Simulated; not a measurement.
Subject: the energy of configuration A over configuration B. The value is E(A) − E(B).

Cell A: a stack of composition WSi17H8O38 on the in-plane vectors of W (bcc, Im-3m) (110), but not a cut of that crystal, 64 atoms, rectangular cell of 9.55 × 9.01 Å (86.0 Å²), symmetry P1 within 0.02 Å, 11.8 Å thick under 17 Å of vacuum, so it may be strained; planes from bottom to top: H | SiH3O4 | Si3O7 | Si4O8 | Si4O10 | WSi5H3O8 | HO, its two faces unlike (dipole correction applied); a model cell; spin state with PBE: run without spin, k-point mesh 4×4×1.
```yaml
crystal:
  lattice:
    - [9.55151, 0.00000, 0.00000]
    - [0.00000, 9.00525, 0.00000]
    - [0.00000, 0.00000, 28.87428]
  atoms:
    - { symbol: O, position: [0.92016, 0.78271, 0.36630] }
    - { symbol: O, position: [0.43500, 0.83825, 0.40293] }
    - { symbol: O, position: [0.22073, 0.93001, 0.53112] }
    - { symbol: O, position: [0.19816, 0.76934, 0.60837] }
    - { symbol: O, position: [0.66241, 0.69042, 0.56893] }
    - { symbol: O, position: [0.76337, 0.32151, 0.55769] }
    - { symbol: O, position: [0.54978, 0.76605, 0.48455] }
    - { symbol: O, position: [0.68429, 0.71371, 0.40893] }
    - { symbol: O, position: [0.11129, 0.20202, 0.55573] }
    - { symbol: O, position: [0.92134, 0.47590, 0.49849] }
    - { symbol: O, position: [0.00483, 0.20649, 0.41485] }
    - { symbol: O, position: [0.43303, 0.55668, 0.43050] }
    - { symbol: O, position: [0.52084, 0.44487, 0.57818] }
    - { symbol: O, position: [0.99666, 0.37409, 0.62257] }
    - { symbol: O, position: [0.15751, 0.54483, 0.45028] }
    - { symbol: O, position: [0.26614, 0.38534, 0.59685] }
    - { symbol: O, position: [0.99075, 0.04890, 0.49066] }
    - { symbol: O, position: [0.16470, 0.23742, 0.33868] }
    - { symbol: O, position: [0.81233, 0.98119, 0.42655] }
    - { symbol: O, position: [0.98571, 0.96116, 0.57873] }
    - { symbol: O, position: [0.43256, 0.17428, 0.55830] }
    - { symbol: O, position: [0.21738, 0.02455, 0.39842] }
    - { symbol: O, position: [0.74010, 0.46373, 0.63972] }
    - { symbol: O, position: [0.63842, 0.50361, 0.49928] }
    - { symbol: O, position: [0.93784, 0.73051, 0.45469] }
    - { symbol: O, position: [0.34479, 0.39925, 0.50494] }
    - { symbol: O, position: [0.78095, 0.24632, 0.46915] }
    - { symbol: O, position: [0.95471, 0.64131, 0.65958] }
    - { symbol: O, position: [0.60507, 0.21428, 0.62776] }
    - { symbol: O, position: [0.38771, 0.67722, 0.54547] }
    - { symbol: O, position: [0.27713, 0.30476, 0.42095] }
    - { symbol: O, position: [0.62772, 0.96648, 0.57900] }
    - { symbol: O, position: [0.40647, 0.99608, 0.63348] }
    - { symbol: O, position: [0.10656, 0.66598, 0.52911] }
    - { symbol: Si, position: [0.13103, 0.27914, 0.60678] }
    - { symbol: Si, position: [0.52378, 0.71529, 0.43091] }
    - { symbol: Si, position: [0.16538, 0.19575, 0.39421] }
    - { symbol: Si, position: [0.89501, 0.12296, 0.45002] }
    - { symbol: Si, position: [0.83366, 0.80267, 0.41565] }
    - { symbol: Si, position: [0.23645, 0.75855, 0.55115] }
    - { symbol: Si, position: [0.90176, 0.46900, 0.65912] }
    - { symbol: Si, position: [0.77283, 0.38941, 0.50503] }
    - { symbol: Si, position: [0.02876, 0.60509, 0.48238] }
    - { symbol: Si, position: [0.30598, 0.45316, 0.45170] }
    - { symbol: Si, position: [0.31226, 0.90324, 0.36932] }
    - { symbol: Si, position: [0.38517, 0.34955, 0.55748] }
    - { symbol: Si, position: [0.66138, 0.36323, 0.60125] }
    - { symbol: Si, position: [0.51692, 0.08488, 0.59992] }
    - { symbol: Si, position: [0.72422, 0.82850, 0.60039] }
    - { symbol: Si, position: [0.07998, 0.03487, 0.53745] }
    - { symbol: Si, position: [0.55552, 0.64579, 0.52754] }
    - { symbol: H, position: [0.86481, 0.79353, 0.33838] }
    - { symbol: H, position: [0.27036, 0.82531, 0.62559] }
    - { symbol: H, position: [0.16549, 0.34176, 0.33056] }
    - { symbol: H, position: [0.32628, 0.05873, 0.64369] }
    - { symbol: O, position: [0.17112, 0.15624, 0.64727] }
    - { symbol: H, position: [0.09699, 0.08243, 0.65485] }
    - { symbol: O, position: [0.91336, 0.40872, 0.71210] }
    - { symbol: H, position: [0.86845, 0.31565, 0.71982] }
    - { symbol: O, position: [0.39551, 0.98473, 0.32660] }
    - { symbol: H, position: [0.34163, 0.06065, 0.31072] }
    - { symbol: O, position: [0.21251, 0.76712, 0.35200] }
    - { symbol: H, position: [0.11153, 0.77442, 0.35784] }
    - { symbol: W, position: [0.96569, 0.81464, 0.62396] }
```

Cell B: a stack of composition WSi17H8O38 on the in-plane vectors of W (bcc, Im-3m) (110), but not a cut of that crystal, 64 atoms, rectangular cell of 9.55 × 9.01 Å (86.0 Å²), symmetry P1 within 0.02 Å, 11.7 Å thick under 17 Å of vacuum, so it may be strained; planes from bottom to top: SiH4O4 | Si8O17 | WSi8HO14 | H2O2 | O | H, its two faces unlike (dipole correction applied); a model cell; spin state with PBE: run without spin, k-point mesh 4×4×1.
```xyz
64
Lattice="9.5515 0.0000 0.0000 0.0000 9.0052 0.0000 0.0000 0.0000 28.8743" Properties=species:S:1:pos:R:3 pbc="T T T"
O      8.9533     7.0710    10.5063
O      4.4286     7.1323    11.2651
O      1.3683     8.1605    16.4892
O      1.8363     6.0011    17.9284
O      7.6828     6.5763    15.1549
O      7.2552     2.7319    16.0207
O      5.2706     6.6358    13.7664
O      6.8096     6.1575    11.7495
O      0.4587     1.4344    17.1852
O      9.1653     3.8645    14.4161
O      9.9188     1.4096    12.2190
O      4.4275     4.6421    12.2119
O      4.7820     3.7619    16.7253
O     -0.2219     3.9147    17.5985
O      1.9010     4.6123    13.1811
O      2.1383     3.3677    16.4251
O      0.0294     0.5244    14.6625
O      1.5196     1.6500     9.7930
O      8.1074     8.4420    12.6534
O      8.2026     8.6061    16.7549
O      3.8696     1.3183    16.4455
O      2.4055     8.8767    11.5044
O      6.7826     4.2564    18.2188
O      6.5424     4.4064    14.1909
O      9.2985     6.0464    12.8531
O      3.7580     3.0839    14.3411
O      7.6394     1.9383    13.5159
O      8.3885     6.3541    17.8940
O      5.8946     1.6938    18.0465
O      3.4999     6.4837    15.9759
O      2.8412     2.4886    11.9475
O      4.8722     8.1514    17.8185
O      3.5722     9.8800    19.1576
O      1.0060     5.9071    15.2675
Si     1.0250     2.8942    17.5281
Si     5.2169     6.1076    12.2250
Si     1.7835     1.3676    11.3961
Si     8.8057     0.7978    13.2440
Si     8.2391     6.9343    11.9951
Si     1.9057     6.6301    16.3923
Si     8.3197     4.8409    18.4572
Si     7.6493     3.2554    14.4966
Si     0.5440     5.1189    13.9227
Si     3.2456     3.7384    12.9056
Si     3.1506     7.7927    10.5020
Si     3.6055     2.8582    15.9281
Si     6.2235     3.0638    17.2269
Si     4.5386     0.7535    17.8664
Si     7.4571     7.1294    16.7127
Si     0.0980     0.1552    16.2426
Si     6.1622     5.8829    14.9337
H      8.3668     7.2959     9.7688
H      1.1713     6.4561    18.4735
H      1.4379     2.5761     9.5216
H      2.9277    10.6228    19.2179
O      1.7335     2.8476    19.0346
H      2.0463     3.7267    19.3118
O      8.6868     4.9126    20.0481
H      8.7224     4.0816    20.5434
O      3.7947     8.5724     9.2090
H      3.2149     0.2473     8.8296
O      2.1186     6.5947    10.1070
H      1.1572     6.7680    10.2146
W      5.0379     6.4131    17.0865
```

All numbers come from an electronic-structure code, plane waves with PAW, its PAW set soft_1, cutoff 420 eV, 500 eV for r2SCAN. The structures are at rest with PBE, within the held lattices; other levels are single points on them. Neutral cells; Fermi-Dirac smearing of at most 0.10 eV in the solids, energies taken to zero width. The lattices are those relaxed with PBE or held as stated, so at other levels the solids can be strained, which adds to the spread. Larger cells are relaxed on a coarser mesh till forces fall under 0.03 eV/Å, which some starts already meet. A dispersion term (D3(BJ), or D4 for r2SCAN) was computed beside these levels and is taken off wherever the name lacks it. Space groups of crystals are read within 0.01 Å. Static lattices, no vibrational contributions. Cells are local rest points, mostly with their start's symmetry. The runs are scalar-relativistic, without spin-orbit coupling. The d electrons get no Hubbard U. Spin was not tried in either cell, though the low-coordinated W atom may carry a moment, so the values hold for the non-magnetic states and may shift with spin. Values are for these cell sizes.

Problem. Estimate the value that r2SCAN returns for this input.

Solution. 1.40 eV for A less B, so B lies lower.

Problem. List the value at the remaining levels and say how far they part.

Solution. 
```tsv
Method	value (eV)	less r2SCAN
PBE	1.27	-0.13
```

The levels shown span 0.13 eV, from PBE (1.27) to r2SCAN (1.40).
